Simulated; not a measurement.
The reference is ZnS (space group R3m, No. 160; a = 3.7838 Å, c = 27.8997 Å (hexagonal axes)).

The change: every lattice vector is stretched by 0.98 %, atoms relaxed at fixed cell.

Levels (PAW): PBEsol (420 eV, no spin-orbit coupling); r2SCAN (500 eV, no SOC); HSE06 (420 eV, without spin-orbit coupling).

One geometry, relaxed with PBEsol, under each level:

```json
[
 {"level": "PBEsol", "band gap": "2.00 eV", "lowest conduction level above the VBM at special points": "Γ 2.00 eV; T 3.03 eV; L 3.19 eV; F 3.20 eV", "pressure": "-2.15 GPa"},
 {"level": "r2SCAN", "band gap": "2.70 eV", "lowest conduction level above the VBM at special points": "Γ 2.70 eV; T 3.66 eV; L 3.74 eV; F 3.75 eV", "pressure": "-0.82 GPa"},
 {"level": "HSE06", "band gap": "___", "lowest conduction level above the VBM at special points": "___", "pressure": "–"}
]
```

Question: Give the withheld HSE06 results.

Answer: 
- HSE06, band gap: 3.37 eV
- HSE06, lowest conduction level above the VBM at special points: Γ 3.37 eV; T 4.40 eV; L 4.44 eV

Single points use the geometry relaxed with PBEsol. Their cutoffs differ, which shifts pressures a little. The cells carry an imposed strain or load. Stability against distortions was not tested. This is not the structure that ZnS has at room temperature and ambient pressure.
